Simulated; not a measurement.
## A computed series for Cu: response to strain

Start from Cu in the fcc (Cu type) structure (space group Fm-3m, No. 225; a = 3.6299 Å; relaxed with 0.1 eV smearing). Axes: x, y, z lie along the cube axes.

Strains are applied to the cell and any free atomic positions relax.

All numbers come from PBE (PAW, spin-orbit coupling left out).

Notes on the quantities. energy relative to the base: free energy F; pressure: mean of the normal stresses, compression positive.

```csv
case,energy relative to the base,shortest interatomic distance,pressure
base,0 meV/atom,2.567 Å,0.0 GPa
tensor shear ε_xy = +0.57 %,+0.4 meV/atom,2.552 Å,0.0 GPa
tensor shear ε_xy = +1.71 %,+3.4 meV/atom,(withheld),0.2 GPa
tensor shear ε_xy = +2.00 %,+4.7 meV/atom,(withheld),0.3 GPa
tensor shear ε_xy = +0.29 %,+0.1 meV/atom,2.559 Å,0.0 GPa
tensor shear ε_xy = +1.43 %,+2.4 meV/atom,2.530 Å,0.1 GPa
tensor shear ε_xy = +1.14 %,+1.5 meV/atom,2.537 Å,0.1 GPa
tensor shear ε_xy = +0.86 %,+0.9 meV/atom,2.545 Å,0.0 GPa
```

Q: What belongs in the blanks?

A: 
- tensor shear ε_xy = +1.71 %, shortest interatomic distance: 2.523 Å
- tensor shear ε_xy = +2.00 %, shortest interatomic distance: 2.515 Å

No phonon test of stability was made. All final runs are without spin polarisation.
